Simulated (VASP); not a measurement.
ZnS: energy against strain

ZnS (zinc blende, F-43m, 19.492 Å³/atom and stress up to 0.27 GPa in the relaxed cell, cube axes along x, y and z) under a strain ε along a cube axis (axis z), the other axes held. r2SCAN in VASP (plane waves, PAW), 480 eV, 10×10×10 Γ-centred mesh, Gaussian smearing 0.05 eV; ions are relaxed, or left where forces stay under 0.02 eV/Å, within the symmetry of each cell.

Here s stands for strain and y for E less E0.

| strain (%) | E less E0 (meV/atom) |
|---|---|
| -1.50 | 1.98 |
| -1.00 | 0.98 |
| -0.50 | 0.33 |
| 0.00 | 0.00 |
| 0.50 | -0.01 |
| 1.00 | 0.30 |
| 1.50 | 0.92 |
| 3.00 | ? |

Taking a parabola for y over the 7 complete rows: Least squares gives y = -0.002 - 0.3486·s + 0.6448·s². Residuals (row less fit): 0.008, -0.011, -0.004, 0.002, 0.005, 0.006, -0.006; standard error 0.009 (degrees of freedom: 4). Twice the quadratic coefficient over the volume, 2 × 0.6448 meV × 10⁴ × 0.1602 / 19.492 Å³, is the elastic constant C11 = 106.0 ± 0.6 GPa (± standard error of the fit, which holds the terms cut off).

What does the fit predict for y at s = 3.00, and how far is the calculated value from it?

y = -0.002 - 0.3486 × 3.0 + 0.6448 × 3.0² = 4.755 meV/atom. The calculation gives 4.69 meV/atom, 0.065 meV/atom below the prediction (1.4 % of the range of y in the table). The row lies outside the fitted rows, so this is an extrapolation. From the scatter of the fitted rows alone, a prediction at this place has a standard error of 0.034 meV/atom, so the miss is 1.9 times that.

A polynomial of degree 3 through the 12 other runs of the series gives 4.63 there, which misses the calculated value by about as much, on the other side. A miss this small can come from the plane-wave set changing with the cell at a fixed cutoff, so it is no measure of anharmonicity. Rows are the converged runs of the series near zero and its far end, less any whose ions stayed unrelaxed beside relaxed ones; series whose fitted rows scatter by over a few per cent of the range, as at a crossing or softening among them, aren't shown in this form. Most that stay on the fit to the last digits aren't either.
